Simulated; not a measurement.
The starting structures come from a database of crystals and need not be the phases stable at ambient conditions.

**Evanescent states of Se (R-3, not sure to be the ambient phase, 6 atoms a cell, 25.2 Å³ an atom) along the normal of (110)**

Computed with r2SCAN (plane waves, PAW).

The gap is the functional's own, uncorrected, and κ follows it; spin-orbit coupling is left out.

Energies count from the valence-band top; κ is the least over a 8×6 mesh across the current.

```csv
E (eV),κ (1/Å),where
0.04,0.043,off Γ
0.12,0.075,off Γ
0.20,0.086,off Γ
0.28,0.095,off Γ
0.36,___,off Γ
0.44,___,off Γ
0.52,___,off Γ
0.60,___,off Γ
0.68,___,off Γ
0.76,___,off Γ
0.84,___,off Γ
0.92,___,off Γ
1.00,0.096,off Γ
1.08,0.087,off Γ
1.16,0.070,off Γ
1.24,0.023,off Γ
```

### Question
Complete the blanks.

### Answer

- 0.36, κ (1/Å): 0.102
- 0.44, κ (1/Å): 0.107
- 0.52, κ (1/Å): 0.111
- 0.60, κ (1/Å): 0.113
- 0.68, κ (1/Å): 0.112
- 0.76, κ (1/Å): 0.111
- 0.84, κ (1/Å): 0.108
- 0.92, κ (1/Å): 0.103
